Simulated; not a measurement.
Amorphous Si₃₀N₄₀, 70 atoms at 2.88 g/cm³, one PBE-relaxed geometry, zone centre. Methods: PBE, scalar-relativistic without spin-orbit coupling; r2SCAN, scalar-relativistic without spin-orbit coupling; HSE06, scalar-relativistic without spin-orbit coupling. Plane waves to 420 eV (r2SCAN 500 eV); exact exchange is cut at the cell's faces. At PBE the levels at the filled edge of the gap are localised (band-tail or defect states), and the nearest spread-out levels lie 3.2 eV apart at the zone centre. The higher rungs were started with moments on some atoms, which died out.

It comes from a melt-quench run on a machine-learned potential (CHGNet), relaxed afterwards by DFT. N atoms were pushed apart under 1.9 Å during the dynamics, to hinder bonds among them. The hot cell started wider than the set density and was brought back towards it in steps. It is the lowest in DFT energy of 2 quenches. It is a model cell: composition and starting density were chosen by hand, and all elements were melted together. No dispersion term was used. Its density started from a set value of 2.93 and ended at 2.88 g/cm³. The quench (nominally 91 K/ps over its main leg) was far faster than any real one, so the model tends to hold more defects than a real film. Values belong to this one cell and scatter from quench to quench. The volume was free in the relaxation, at fixed shape. Stress components on the final sampling reach 4.6 GPa.

The relaxation ran on the zone centre alone. At PBE the level gap is 2.33 eV on a 2×2×2 Γ-centred mesh, and the spacing at the zone centre alone 2.38 eV.

Problem. What zone-centre spacing does r2SCAN give, roughly?

Solution. 2.83 eV (+0.45 eV against PBE).

Problem. What zone-centre spacing does HSE06 give, roughly?

Solution. 3.75 eV (+1.36 eV against PBE).

The highest filled and the lowest empty state spread over these numbers of atoms (participation numbers): PBE: 7.3 and 41.2; r2SCAN: 7.2 and 42.9; HSE06: 7.5 and 41.5.
